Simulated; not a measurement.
Functionals compared on CO on the 1x1 (111) surface of ScAl3 (cut with top plane 3 Al + Sc), one in a 1x1 cell, started at the site 'hollow Al-Al-Sc over Al at depth 4.9 Å', in the program (plane waves, PAW). The structure was relaxed with PBE; the other rows are single points on it, each with its references at the same level. Cutoff 420 eV (500 eV for r2SCAN).

Host crystal: ScAl3, a metal or without a clear band gap (PBE).

Model: 18-atom slab, 7.4 Å thick at the start under the adsorbate (thin: gaps and levels are the slab's own), 6x6x1 mesh, Fermi-Dirac 0.1 eV, dipole correction, 8 atoms held, the rest relaxed; start symmetry kept, larger cells not searched; no spin, no spin-orbit, no U, no dispersion correction. At the end it is bonded to Sc. In PBE it is, or lies within 0.03 eV of, the lowest of the starts that converged. These notes are the PBE run's. Adsorption energies are against CO(g). A negative adsorption energy means that the adsorbate is more stable on the surface than in its reference.

| functional | adsorption energy (eV) | work function of the top face (eV) | change of the work function (eV) | rough cost of the single point |
|---|---|---|---|---|
| PBE | -1.06 | 5.03 | 0.79 | – |
| RPBE | -0.82 | 4.94 | 0.78 | very roughly 30 core-seconds |
| r2SCAN | -1.07 | 5.12 | 0.80 | about 70 core-seconds (a rough figure) |

The program is an electronic-structure code.
